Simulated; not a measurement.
**CdS: response to strain**

Take CdS in the zinc blende structure (space group F-43m, No. 216; a = 5.824 Å) as the base. Axes: x, y, z lie along the cube axes.

Strains are applied to the cell and any free atomic positions relax.

Calculations: Kohn–Sham DFT with the PBEsol functional, run with PAW and 420 eV plane waves, no spin-orbit coupling.

Candidates:
(a) uniaxial strain ε_zz = +2.00 %
(b) uniaxial strain ε_zz = +2.50 %
(c) uniaxial strain ε_zz = +1.00 %

Notes on the quantities. energy relative to the base: free energy F.

**Question.** Order them by energy relative to the base, highest first.

**Answer.** (b) uniaxial strain ε_zz = +2.50 % (+3.5 meV/atom), (a) uniaxial strain ε_zz = +2.00 % (+2.3 meV/atom), (c) uniaxial strain ε_zz = +1.00 % (+0.6 meV/atom)

Stability against distortions was not tested.
